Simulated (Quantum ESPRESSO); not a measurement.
Quantum ESPRESSO 7.5, DFT, PBE, plane waves, SSSP 1.1.2 efficiency PBE: Ni(111) slab of 3 layers, 1x1, atoms displaced, unrelaxed, 3 atoms, spin-polarised from a ferromagnetic start (nspin = 2, starting_magnetization 0.1 on Ni). Basis and mesh were picked for this test and aren't claimed converged.

| Item | Value |
|---|---|
| cell | 2.49, 2.49, 20.07 Å; 90, 90, 60° |
| distance to the nearest atom | 2.46 to 2.49 Å |
| task | scf |
| k mesh | 6×6×1 |
| ecutwfc | 45 Ry |
| ecutrho | 360 Ry |
| occupations | smearing |
| smearing | mv |
| degauss | 0.02 Ry |
| conv_thr | 3e-09 Ry |
| tprnfor | true |
| tstress | false |
| k-point pools (-nk) | 8 |
| diagonalization | david (default) |
| k-points computed (for each spin) | 20 |
| bands | 32 |
| electrons | 54 |
| G-vectors of the density | 84139 |
| FFT grid | 30×30×240 |

Settings of this run: mixing_mode = local-TF, mixing_beta = 0.7, mixing_ndim = 8; 8 ranks.

```
SCF iteration  band solver's avg # of iterations (first pass)  estimated scf accuracy (Ry)
-------------  ----------------------------------------------  ---------------------------
1                                                         9.7                 705.86223461
2                                                         8.7                  20.71075844
3                                                         2.4                   9.48253925
4                                                         1.3                   7.55501606
5                                                         1.0                   7.01021304
6                                                         1.2                   6.75211146
7                                                         1.1                   4.44460447
8                                                         1.0                   2.61212057
9                                                         1.0                   2.60332369
10                                                        1.0                   2.68419490
11                                                        5.4                  22.45146173
12                                                       11.7                2134.80166491
13                                                        9.9                   3.09685895
14                                                        1.0                   2.33407602
…                                                           …                            …
38                                                        3.4                   0.65923199
39                                                        3.2                   0.87715013
40                                                        2.6                   0.44477911
41                                                        1.0                   0.47411911
42                                                       13.2                 814.31496812
43                                                        9.9                   1.53808298
44                                                        2.0                   0.64090789
45                                                        2.0                   1.56980770
…                                                           …                            …
67                                                        3.5                   0.00000358
68                                                        1.7                   0.00000023
69                                                        2.1                   0.00000179
70                                                        1.3                   0.00000030
71                                                        1.1                   0.00000021
72                                                        1.1                   0.00000001
73                                                        1.1                   0.00000005
74                                                        1.1                      2.2E-09
```

It converged after 74 SCF iterations.

Q: The cycle is slow. Which setting should be changed?

A: This is not unique; one that fits is mixing_beta = 0.2 (31 SCF iterations) or mixing_beta = 0.1 (32 SCF iterations), all else kept. The other changes of this size gave: mixing_mode = TF (46); mixing_mode = plain (default) (53); mixing_beta = 0.4 (not converged). The first change moves the result by: energy under 0.001 meV/atom, forces (largest component) 1.5 meV/Å, absolute magnetization equal as printed. Counts are of single runs.
